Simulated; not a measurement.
rock salt NaCl, (001) cell, strained to CdSe (held in plane at the lattice of CdSe): strain +0.68 and +0.68 % in plane, -0.38 % along the normal after relaxing.

```yaml
crystal:
  lattice:
    - [4.05606, 0.00000, 0.00000]
    - [0.00000, 4.05606, 0.00000]
    - [0.00000, 0.00000, 5.67567]
  atoms:
    - { symbol: Na, position: [0.00000, 0.00000, 0.00000] }
    - { symbol: Cl, position: [0.50000, 0.50000, 0.00000] }
    - { symbol: Na, position: [0.50000, 0.50000, 0.50000] }
    - { symbol: Cl, position: [0.00000, 0.00000, 0.50000] }
```

Levels used, each named beside its values: PBE (plane waves to 420 eV, PAW); HSE06 (plane waves to 420 eV, PAW). Geometries and values that name no level are of the first. Spin–orbit coupling is left out; PBE gaps are too small against experiment. Its k-point mesh 8×8×6, Fermi–Dirac width 0.01 eV. HSE06 ran on meshes of its own (5×5×4); its edges and gaps are taken over the mesh and over extra points off it, mostly where PBE has its edges.

All levels ran on one geometry.

| level | mesh | gap (eV) | valence edge over the mean potential (eV) | conduction edge (eV) |
|---|---|---|---|---|
| PBE | 8×8×6 | 4.95 | -1.19 | 3.76 |
| HSE06 | 5×5×4 | 6.32 | -2.19 | 4.13 |
